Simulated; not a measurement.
## One system, several functionals: GaAs (zinc blende), {110} plane, cut in the gap of 2.03 Å between AsGa and AsGa layers, slip along 1/2<110>

Plane waves (420 eV; r2SCAN 500 eV), PAW. Every level runs on PBE's geometry and lattice, references too; where a level's own lattice differs, its energies carry a bias. One fault in a tilted cell, atoms relaxed along the normal alone, height held. The relaxation kept the symmetry of its start, so a lower minimum of less symmetry isn't excluded. Γ-centred 5×7×2 mesh, Fermi-Dirac smearing of 0.05 eV. Spin-orbit coupling is left out.

| level | highest fault energy of the shifts 1/6, 1/3, 1/2 and 2/3 (J/m²) | pressure of the bulk reference at PBE's lattice (GPa) | cost of a single point against PBEsol's (rough) |
|---|---|---|---|
| LDA | 1.38 | (withheld) | 0.9 |
| PBEsol | 1.35 | (withheld) | 1 |
| PBE | 1.33 | 0.0 | like PBEsol |
| r2SCAN | (withheld) | -2.7 | 2 |

Question: Some entries are withheld; supply them.

Answer: 
- LDA, pressure of the bulk reference at PBE's lattice (GPa): -4.6
- PBEsol, pressure of the bulk reference at PBE's lattice (GPa): -2.8
- r2SCAN, highest fault energy of the shifts 1/6, 1/3, 1/2 and 2/3 (J/m²): 1.57
